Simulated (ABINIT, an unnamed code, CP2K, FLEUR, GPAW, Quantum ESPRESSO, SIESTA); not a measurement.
## Code comparison for CsI (Pm-3m, 2 atoms in the cell)

Self-consistent single point.

```yaml
crystal:
  lattice:
    - [4.57000, 0.00000, 0.00000]
    - [0.00000, 4.57000, 0.00000]
    - [0.00000, 0.00000, 4.57000]
  atoms:
    - { symbol: Cs, position: [0.00000, 0.00000, 0.00000] }
    - { symbol: I, position: [0.50000, 0.50000, 0.50000] }
```

All programs got the same cell, k-point mesh and kind of occupations (in the unnamed code's words: kpoints.mp_grid.grid = 4 4 4; scf.occupations.method = fermi_dirac; scf.occupations.width = 0.01 eV); potentials, basis and cutoffs are each program's usual ones.

```csv
code,model,pressure (GPa),gap on the mesh (eV),k-points,cutoff
Quantum ESPRESSO,"PBE, SSSP 1.1.2 efficiency (PBE) pseudopotentials",0.70,3.879,10,40 Ry
CP2K,"PBE, GPW, DZVP-MOLOPT-SR-GTH basis, GTH-PBE potentials (GTH_POTENTIALS)",0.87,3.848,36,grid 500 Ry
GPAW,"PBE, GPAW PAW datasets PBE (gpaw-data 1.0.1)",0.78,3.884,10,550 eV
FLEUR,"PBE, all-electron FLAPW (FLEUR), scalar-relativistic valence",–,3.912,10,Kmax 3.8 1/bohr
unnamed code,"PBE, default PAW files",0.73,3.881,10,420 eV
ABINIT,"PBE, norm-conserving pseudopotentials (PseudoDojo nc-sr-05 PBE standard)",0.72,3.873,10,35 Ha
SIESTA,"GGA PBE, numerical atomic orbitals DZP, PseudoDojo PBE standard norm-conserving potentials (rewritten from UPF to PSML)",1.19,3.699,44,grid 300 Ry
```

A dash marks a value that a program does not give, or that is left out as unsure.

Gaps are read on the mesh.

The spread over the programs that give each value: pressure within 0.49 GPa; gap on the mesh within 0.213 eV.

The starting cell has typed, rounded lattice constants, without a prior relaxation at this level. On the unnamed code's run: Spin-orbit coupling is off.

Problem. Why do the programs differ, and what cannot be compared?

Solution. Differences of this kind can come from the potentials, where these differ, and from what each basis and cutoff leave unconverged. The valence holds different numbers of electrons (Quantum ESPRESSO 16, CP2K 16, GPAW 16, FLEUR 26, the unnamed code 26, ABINIT 16, SIESTA 16). The zero of total energies and Fermi levels follows the potentials and each program's conventions, so they are not compared here. CP2K and SIESTA use small atom-centred bases, whose incompleteness enters pressures, forces and empty levels differently from a plane-wave cutoff. FLEUR treats all electrons, but the usual bases taken here (sphere radii, linearisation, local orbitals, empty states) were not tested for convergence, so the values are no reference for the others. The unnamed code's pressure is given at a fixed set of plane waves, as the other plane-wave codes print theirs. The programs reduce the same mesh by symmetry to different extents, which changes the work and not the result. In the gap, SIESTA (by 0.180) lies more than 0.12 eV from the median of the plane-wave programs.

Left out of this page: Elk (failed or unconverged).

Keys are those of the unnamed code.
